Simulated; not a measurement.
Start of a relaxation of (Zn,Be)Se alloy cell BeZn3Se4 (zinc blende start), prepared with a machine-learned potential:

```xyz
16
Lattice="-0.0005 5.6004 5.6018 5.6004 -0.0005 5.6018 5.5998 5.5998 0.0000" Properties=species:S:1:pos:R:3 pbc="T T T"
Zn     0.0230     0.0230    -0.0025
Zn     2.7770     2.7770    -0.0025
Be     2.8002    -0.0003     2.8084
Zn     5.6001     2.7997     2.8277
Be    -0.0003     2.8002     2.8084
Zn     2.7997     5.6001     2.8277
Zn     2.8229     2.8229     5.5994
Zn     5.5769     5.5769     5.5994
Se     1.4000     1.4000     1.5761
Se     4.1999     4.1999     1.3914
Se     4.0956     1.2952     4.1034
Se     7.1046     4.3042     4.1034
Se     1.2952     4.0956     4.1034
Se     4.3042     7.1046     4.1034
Se     4.1999     4.1999     7.1780
Se     6.9998     6.9998     6.9932
```

Calculation: PBE (plane waves to 420 eV, PAW). Spin–orbit coupling is left out. Its k-point mesh 4×4×4, Fermi–Dirac width 0.01 eV.

Held fixed: nothing of the cell; free forces relaxed under 0.03 eV/Å.

**Question.** What does it relax into, and how much energy is released?

**Answer.** The energy falls by 0.050 eV, and the end has space group Amm2, which the start had and the run cannot lower.

```xyz
16
Lattice="0.0012 5.5928 5.6096 5.5928 0.0012 5.6096 5.5939 5.5939 0.0000" Properties=species:S:1:pos:R:3 pbc="T T T"
Zn     0.0115     0.0115    -0.0024
Zn     2.7855     2.7855    -0.0024
Be     2.7964     0.0006     2.8145
Zn     5.5934     2.7976     2.8170
Be     0.0006     2.7964     2.8145
Zn     2.7976     5.5934     2.8170
Zn     2.8085     2.8085     5.6072
Zn     5.5824     5.5824     5.6072
Se     1.3985     1.3985     1.5464
Se     4.1955     4.1955     1.4021
Se     4.1162     1.3204     4.1269
Se     7.0705     4.2747     4.1269
Se     1.3204     4.1162     4.1269
Se     4.2747     7.0705     4.1269
Se     4.1955     4.1955     7.1561
Se     6.9924     6.9924     7.0117
```
